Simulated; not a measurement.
# Pt-slab (√7×√7) on MoTe2 (2×2), twisted by 40.9° (MoTe2 trigonal-prismatic (1H); the planes next to the gap being Te below and Pt above; layers strained to one cell); the local minimum reached from a spacing of 2.9 Å, and another start can end elsewhere

These are PBE+D3(BJ) (plane waves to 420 eV, PAW) values and carry that method's errors. No spin–orbit coupling; the runs are not spin-polarised; with elements this heavy it can move edges by tenths of an eV. Its k-point mesh 6×6×1, Fermi–Dirac width 0.05 eV. A dipole correction is on.

The two upper Pt layers were held in-plane during the relaxation. The facing layers are rumpled, and the height from the highest Te to the lowest Pt across the gap comes out as 2.45 Å and the step of the vacuum level across the stack (top less bottom) is +1.56 eV. The in-plane strain of Pt-slab against the same thin slab relaxed alone is -2.2 %, the interaction energy of the frozen layers is -111.6 meV/Å² and the interaction energy without the D3 term at this geometry is -29.6 meV/Å². The work functions of the lower and upper faces comes out as 4.24 and 5.79 eV and the estimate of the barrier from a rigid shift of the sheet's edges is withheld, since binding this strong or this close can mix the sheet's bands with the metal's. The work function of the free Pt-slab face is 5.76 eV and the electron barrier by the Schottky–Mott rule, from the layers frozen as in the stack is 2.08 eV. That is more than the frozen sheet's gap of 1.16 eV, so the rule puts the metal's Fermi level below the sheet's valence edge, and 2.08 eV can't be read as the barrier of the real contact.

```
CELL_PARAMETERS angstrom
      7.00722     0.00000     0.00000
     -3.50361     6.06843     0.00000
      0.00000     0.00000    31.32700
ATOMIC_POSITIONS crystal
  Te 0.33364 0.16722 0.28964
  Te 0.33333 0.66667 0.28884
  Te 0.83278 0.16642 0.28964
  Te 0.83358 0.66636 0.28964
  Mo 0.16796 0.33670 0.34729
  Mo 0.16874 0.83204 0.34729
  Mo 0.66667 0.33333 0.34774
  Mo 0.66330 0.83126 0.34729
  Te 0.33050 0.16708 0.40430
  Te 0.33333 0.66667 0.40734
  Te 0.83292 0.16342 0.40430
  Te 0.83658 0.66950 0.40430
  Pt 0.38296 0.90423 0.48635
  Pt 0.24033 0.18928 0.48557
  Pt 0.52127 0.61704 0.48635
  Pt 0.81072 0.05105 0.48557
  Pt 0.66667 0.33333 0.49282
  Pt 0.94895 0.75967 0.48557
  Pt 0.09577 0.47873 0.48635
  Pt 0.61842 0.09352 0.56676
  Pt 0.47510 0.38158 0.56676
  Pt 0.76144 0.80950 0.56254
  Pt 0.04807 0.23856 0.56254
  Pt 0.90648 0.52490 0.56676
  Pt 0.19050 0.95193 0.56254
  Pt 0.33333 0.66667 0.56568
  Pt 0.57143 0.85714 0.64182
  Pt 0.42857 0.14286 0.64234
  Pt 0.71429 0.57143 0.64234
  Pt 0.00000 0.00000 0.63913
  Pt 0.85714 0.28571 0.64234
  Pt 0.14286 0.71429 0.64182
  Pt 0.28571 0.42857 0.64182
  Pt 0.38095 0.90476 0.71956
  Pt 0.23810 0.19048 0.71787
  Pt 0.52381 0.61905 0.71956
  Pt 0.80952 0.04762 0.71787
  Pt 0.66667 0.33333 0.72096
  Pt 0.95238 0.76190 0.71787
  Pt 0.09524 0.47619 0.71956
```
